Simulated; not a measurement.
Start from CuCl (space group P3_121, No. 152; a hypothetical phase, not in the database extracts checked; made of chains).

```xyz
6
Lattice="3.9763 0.0000 0.0000 -1.9881 3.4436 0.0000 0.0000 0.0000 8.9739" Properties=species:S:1:pos:R:3 pbc="T T T"
Cu     0.4384     0.7594     4.4870
Cu     3.0995     0.0000     7.4783
Cu    -1.5497     2.6842     1.4957
Cl     1.1182     1.9368     0.0000
Cl     1.7398     0.0000     2.9913
Cl    -0.8699     1.5067     5.9826
```

Cartesian axes are those of the cell as printed.

Method: PBEsol (PAW; 420 eV plane waves; spin-orbit coupling left out).

For the base:

| Item | Value |
|---|---|
| Smallest direct gap | 2.32 eV |
| Gap character | indirect, H → Γ |

Modification: uniaxial stress, 2 GPa compression along z, with the cell and atoms free to relax against it. The original shape of the chains does not hold under this load: the helical Cu–Cl chains stay bonded, each Cu to two Cl, but collapse along z into wider, flatter coils. This is another structure of the same space group, with a = 6.11 Å and c = 3.37 Å (base: 3.98 Å and 8.97 Å).

Problem. What happens to the smallest direct gap and gap character?

Solution. The smallest direct gap shrinks by 0.375 eV, from 2.32 eV to 1.95 eV; the gap character becomes indirect, L–M (67 % along) → Γ–A (92 % along) (base: indirect, H → Γ).

Load acts through the strain it causes; cell and atoms are relaxed under it. Stability under load was not tested beyond the relaxation. No Hubbard U is applied. The final runs are not spin-polarised. No dispersion term is included in the PBEsol runs. The gap change is thus a difference between two structures, not the elastic response of one structure to 2 GPa.
